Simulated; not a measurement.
A periodic model of amorphous silicon (Si$_{72}$):

```xyz
72
Lattice="11.3990 0.0000 0.0000 0.0000 11.3990 0.0000 0.0000 0.0000 11.3990" Properties=species:S:1:pos:R:3 pbc="T T T"
Si     3.6192     3.3687     6.3087
Si     4.5526     1.2634     6.5929
Si     7.2083     7.7033     4.0134
Si     5.8616     8.4886     2.2154
Si     4.8705     0.0026     1.0112
Si     7.9674    11.0754     7.2788
Si     1.6778     0.1980     9.4271
Si     3.6180     5.3349     0.9067
Si     4.8602     7.3003     0.4249
Si     6.2387    11.0957     4.0623
Si     0.7046     4.6519     4.1345
Si     0.7426     9.3804     3.5395
Si     2.0090     6.1159     7.0087
Si     0.5054     7.9298     7.5710
Si     8.8729     6.9170     2.4897
Si     3.7121     8.7129     9.9872
Si     0.8552     4.0432     7.4691
Si     6.9233    10.5541     1.9104
Si    10.3072     1.1217     2.1519
Si     7.7564     5.1423     1.3320
Si     7.1537     9.5641     5.5898
Si    10.2047     6.1188     4.3404
Si     3.4956     6.5667     8.8412
Si     5.9430     6.4520     5.5773
Si     6.6505     6.2425    10.7469
Si     3.8524     9.5996     2.6032
Si     3.9466     0.8702     8.8310
Si     6.7336     4.0310     3.5104
Si     4.6327     4.7595     4.6416
Si    10.1914     8.0083     5.8769
Si    10.4236     2.0126    11.3845
Si    10.2283    10.1203     4.7335
Si     9.5258     2.1710     4.1119
Si     2.6895     8.4187     4.3814
Si     7.2003     1.8081     4.3191
Si     1.3391     2.5534     0.2713
Si     1.9616     5.6550    10.4564
Si    10.9311     0.9508     5.5989
Si     9.1899    10.5322     2.5767
Si     2.5879     1.4584     3.6054
Si     1.3966     2.7536     5.4499
Si     2.1509     0.1596     0.3986
Si     9.8299     4.2550     0.5175
Si     1.9280     3.4909     9.5442
Si     5.4356     5.1466     9.0670
Si     3.9914    11.2908     4.7056
Si     9.7399     8.7678     1.1696
Si     3.4785     9.5347     6.2911
Si     2.5952     6.0342     4.5957
Si     8.5338     3.3934     7.1761
Si    10.6628     0.4331     9.6373
Si     9.7521     1.1985     7.5951
Si     5.4799     8.3839     6.8817
Si     7.0534     5.3736     7.3321
Si     9.5266     9.7588    10.3673
Si     1.0143     0.1120     2.5167
Si     4.0969     3.2370     8.7004
Si     8.7603     4.3103     4.9080
Si     6.8520     1.6966     6.6662
Si     8.8586     7.0008     7.6057
Si     6.9071     7.8562     8.8185
Si     2.5466     9.1919     0.6211
Si     3.6085     1.9596     1.4132
Si     5.1578    10.6602    10.1200
Si     7.3915    10.1004     9.3609
Si     0.5915     8.2259     1.5038
Si    10.2863     7.7326     9.3498
Si    10.8805     5.6652    10.2924
Si    10.1419     4.8989     8.1247
Si     1.5484     6.0943     1.5800
Si     0.3750     4.1064     1.8652
Si     2.1037     9.5663     8.2297
```

Method: PBE, scalar-relativistic without spin-orbit coupling (plane waves to 420 eV, PAW).

A CHGNet melt-quench gave the starting glass, which DFT then relaxed. The hot cell started wider than the set density and was brought back towards it in steps. It is the lowest in DFT energy of 2 quenches. It is a model cell: composition and starting density were chosen by hand, and all elements were melted together. No dispersion term was used. A short ab initio anneal came between quench and relaxation. Its density started from a set value of 2.27 and ended at 2.27 g/cm³. The simulated quench (nominally 230 K/ps over its main leg) is rapid and tends to freeze in more defects than a deposited or slowly cooled glass has. Values belong to this one cell and scatter from quench to quench. The volume was held where the preparation left it, at a PBE pressure of -0.6 GPa (tension). Stress components on the final sampling reach 1.5 GPa. On a 2×2×2 Γ-centred mesh force components of up to 0.19 eV/Å stay, since the relaxation ran on one k-point at (1/4, 1/4, 1/4).

Bonds are counted up to Si-Si 2.72 Å.

### Question
Give the coordination numbers, mean bond lengths and angles.

### Answer

```json
{
 "Mean coordination of Si": "4.11 (1 with 3, 62 with 4, 9 with 5)",
 "Mean Si-Si bond": "2.411 Å (spread 0.070 Å, 148 counted)",
 "Bond angle at Si": "mean 107.6°, spread 18.5°"
}
```

### Question
Which atoms depart from the most common coordination of their element?

### Answer
Si8 has 3 (Si70 2.31 Å, Si9 2.37 Å, Si37 2.50 Å); Si16 has 5 (Si62 2.39 Å, Si64 2.43 Å, Si23 2.44 Å, Si72 2.53 Å, Si9 2.59 Å); Si26 has 5 (Si4 2.33 Å, Si62 2.41 Å, Si34 2.43 Å, Si5 2.61 Å, Si46 2.70 Å); Si36 has 5 (Si31 2.39 Å, Si44 2.40 Å, Si71 2.43 Å, Si42 2.53 Å, Si63 2.61 Å); Si37 has 5 (Si44 2.35 Å, Si23 2.41 Å, Si68 2.49 Å, Si8 2.50 Å, Si70 2.59 Å); Si41 has 5 (Si11 2.41 Å, Si17 2.46 Å, Si1 2.46 Å, Si40 2.55 Å, Si38 2.60 Å); Si42 has 5 (Si56 2.40 Å, Si62 2.41 Å, Si7 2.42 Å, Si63 2.53 Å, Si36 2.53 Å; Si5 at 2.79 Å just beyond); Si46 has 5 (Si10 2.35 Å, Si40 2.37 Å, Si2 2.40 Å, Si48 2.42 Å, Si26 2.70 Å); Si50 has 5 (Si69 2.40 Å, Si59 2.44 Å, Si58 2.46 Å, Si54 2.48 Å, Si52 2.55 Å); Si60 has 5 (Si67 2.37 Å, Si30 2.40 Å, Si54 2.45 Å, Si61 2.45 Å, Si69 2.52 Å).
